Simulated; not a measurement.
GeTe (Fm-3m, No. 225, 2 atoms in the cell; start mp-2612) was calculated with HSE06 (plane waves, PAW).

Numerical settings: plane-wave cutoff 460 eV, 8×8×8 k mesh, Fermi–Dirac smearing 0.01 eV, scalar-relativistic PAW data made under PBE.

Cell (relaxed with PBEsol):

```
CELL_PARAMETERS angstrom
      0.00000     2.95270     2.95270
      2.95270     0.00000     2.95270
      2.95270     2.95270     0.00000
ATOMIC_POSITIONS crystal
  Ge 0.00000 0.00000 0.00000
  Te 0.50000 0.50000 0.50000
```

**Question.** Estimate the band gap and direct gap at Γ that the calculation returns.

**Answer.** 
band gap: 0.33 eV (on the SCF k mesh)
direct gap at Γ: 6.40 eV

Note: cell and atoms aren't relaxed at this level (pressure 1.7 GPa).

Spin–orbit coupling is not included; with these elements it can move the gap by several tenths of an eV or more.

Computed values are for the static lattice.

Cost on a shared machine: around 3 core-minutes (rough).

A start named mp-… is a Materials Project structure, which need not be a measured phase.
